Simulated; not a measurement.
Worked example: self-consistent single point of RbAlF4 (P4/mbm, 12 atoms in the cell) in the unnamed code.

Computed with LDA (PW92), default PAW files made with PBE (plane waves; the unnamed code).

```yaml
crystal:
  lattice:
    - [5.13750, 0.00000, 0.00000]
    - [0.00000, 5.13750, 0.00000]
    - [0.00000, 0.00000, 6.29120]
  atoms:
    - { symbol: Rb, position: [0.00000, 0.50000, 0.50000] }
    - { symbol: Rb, position: [0.50000, 0.00000, 0.50000] }
    - { symbol: Al, position: [0.00000, 0.00000, 0.00000] }
    - { symbol: Al, position: [0.50000, 0.50000, 0.00000] }
    - { symbol: F, position: [0.28010, 0.21990, 0.00000] }
    - { symbol: F, position: [0.78010, 0.28010, 0.00000] }
    - { symbol: F, position: [0.71990, 0.78010, 0.00000] }
    - { symbol: F, position: [0.21990, 0.71990, 0.00000] }
    - { symbol: F, position: [0.00000, 0.00000, 0.27710] }
    - { symbol: F, position: [0.50000, 0.50000, 0.72290] }
    - { symbol: F, position: [0.00000, 0.00000, 0.72290] }
    - { symbol: F, position: [0.50000, 0.50000, 0.27710] }
```

Reference input (self-consistent single point, DFT, LDA (PW92), plane waves, default PAW files made with PBE): basis.ecutwfc = 420 eV; kpoints.mp_grid.grid = 7 7 5; hamiltonian.xc = lda; hamiltonian.pseudopotentials = {kind: paw} (the program's default PAW files); scf.occupations.method = methfessel_paxton; scf.occupations.width = 0.1 eV. This run's input differs from it in these lines:

Unnamed-code input:
```diff
@@ -20,3 +20,3 @@
 basis:
-  ecutwfc: 420.0
+  ecutwfc: 380.0
 kpoints:
```

Output (repeated stretches shortened):

```
SCF iter   1: F=—  HF=-13735.922416 eV  |F-HF|=—  |Δ(HF+E_count)|=         —  Δρ=1.95e-2  dr2=4.09e-1  ethr=1.77e-3  ⟨swp⟩=8.2  Hψ=7501  notcnv=0  defer=15
all-band conjugate gradients solve this SCF's bands
preconditioner: auto → Resta (q_TF=auto, 2.416 Å⁻¹)
SCF iter   2: F=—  HF=-13735.794351 eV  |F-HF|=—  |Δ(HF+E_count)|=   1.28e-1  S|Δr|=    0.00e0  Δρ=3.85e-3  dr2=8.42e-3  ethr=5.11e-4  ⟨swp⟩=2.0  Hψ=3029  notcnv=0  defer=132
   [... lines left out ...]
SCF iter   5: F=—  HF=-13735.792755 eV  |F-HF|=—  |Δ(HF+E_count)|=   1.69e-4  S|Δr|=    0.00e0  Δρ=1.07e-4  dr2=1.62e-5  ethr=8.62e-7  ⟨swp⟩=2.0  Hψ=2147  notcnv=0  defer=132
SCF iter   6: F=—  HF=-13735.792758 eV  |F-HF|=—  |Δ(HF+E_count)|=   3.83e-6  S|Δr|=    0.00e0  Δρ=2.12e-5  dr2=5.80e-7  ethr=2.02e-8  ⟨swp⟩=2.1  Hψ=1949  notcnv=0  defer=132
SCF iter   7: F=-13735.792758 eV  HF=-13735.792758 eV  |F-HF|=7.30e-9  |Δ(HF+E_count)|=   5.30e-9  S|Δr|=    0.00e0  Δρ=3.05e-6  dr2=2.09e-8  ethr=1.25e-10  ⟨swp⟩=10.7  Hψ=7235  notcnv=0
SCF 1 converged in 7 iterations: F = -13735.792758 eV  dr2 = 2.09e-8
Stability not checked (fill_not_monotonic)
Free energy (F): -13735.792758 eV
Internal energy: -13735.792758 eV  (E = F + TS)
E sigma→0 (E₀):  -13735.792758 eV
Fermi energy:    5.123226 eV
--- Forces (eV/Å), atoms counted from 1 ---
  atom   1  Rb    -0.00000000     0.00000000     0.00000000
  atom   2  Rb    -0.00000000    -0.00000000     0.00000000
  atom   3  Al    -0.00000000     0.00000000     0.00000000
  atom   4  Al     0.00000000    -0.00000000     0.00000000
  atom   5  F      0.00906768    -0.00906768     0.00000000
   [... lines left out ...]
  atom  12  F      0.00000000     0.00000000     0.34633664
--- Stress (GPa, compression-positive) ---
       -3.178045       0.000000       0.000000
        0.000000      -3.178045       0.000000
        0.000000       0.000000      -1.421396
  P = ⅓ Tr σ = -2.5925 GPa (-25.925 kbar)
  The stress holds the Pulay correction. Without it, at fixed plane waves, as pw.x and ABINIT print it: P = -6.1083 GPa
```

The run converged in 7 iterations. Against the reference run the free energy rises by 25.0 meV/atom, the pressure moves little (-2.49 to -2.59 GPa), the largest force goes from 0.363 to 0.346 eV/Å and the gap on the mesh hardly changes (6.897 to 6.898 eV).

The starting cell comes from a database of published, mostly measured structures (it also holds non-ambient and calculated ones), without a prior relaxation at this level. The unnamed code's pressure includes its estimate of the finite-basis (Pulay) stress. Without the estimate this run gives -6.11 GPa. The cutoff lies below the one recommended for these files.
